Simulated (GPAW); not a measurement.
**σxx against uniaxial strain in bcc W (space group 229): C11 (GPAW, PBE)**

```yaml
crystal:
  lattice:
    - [-1.56746, 1.59133, 1.59133]
    - [1.56746, -1.59133, 1.59133]
    - [1.56746, 1.59133, -1.59133]
  atoms:
    - { symbol: W, position: [0.00000, 0.00000, 0.00000] }
```

Method: PBE, GPAW PAW datasets PBE (gpaw-data 1.0.1) (plane waves; GPAW). Settings: mode = pw; ecut = 585 eV; xc = PBE; kpts = 38 38 38; mesh shift (steps) = 0 0 0; occupations.name = fermi-dirac; occupations.width = 0.05 eV; nbands = -7; convergence.density = 1e-06 e/electron; convergence.energy = 1e-06 eV/electron; symmetry.symmorphic = false; symmetry.tolerance = 0.0005; maxiter = 150. The cell above is the first row's. The rows stretch one cube axis (x) by the strain ε and hold the other two. Stress is positive in tension. In all rows the k mesh is held.

```
ε (%)  σxx (GPa)
-----  ---------
-1.5       -8.15
-1.0       -5.33
-0.5       -2.61
0.0         0.02
0.5         2.56
1.0         5.01
1.5         7.37
2.0            ?
```

### Question
Using a parabola, estimate the missing σxx at ε = 2.0 from the other rows, showing the fit.

### Answer
Least squares gives σxx = 0.021 + 5.1721·ε - 0.1824·ε². Residuals (row less fit): -0.002, 0.004, 0.001, -0.001, -0.001, -0.001, 0.001; standard error 0.002 (degrees of freedom: 4). The slope at ε = 0, 5.1721 GPa per cent, gives C11 ≈ 100 × 5.1721 = 517 GPa, for the static lattice. At the withheld row, σxx = 0.021 + 5.1721 × 2.0 - 0.1824 × 2.0² = 9.636 GPa. The calculation gives 9.66 GPa, 0.024 GPa above the prediction (0.1 % of the range of σxx in the table). The row lies outside the fitted rows, so this is an extrapolation.

Carrying the step between the two nearest rows on in a straight line would have given 9.73, off by 0.07; series whose last step already gives the withheld value aren't shown. The reference cell has the volume at which an earlier scan in this program and functional put its minimum by a fit. The unstrained cell stands at a pressure of -0.02 GPa, and the constants belong to that pressure. Spin polarisation is off. Spin-orbit coupling is off. Without a gap such slopes are sensitive to mesh and smearing. Cutoffs and mesh are single choices, not tested for convergence of this quantity. Series with a scatter that would blur these digits, or in which a gap closes, are not shown. Strain series were run only where this level's volume lies within 10 % of a first guess from the measured size.
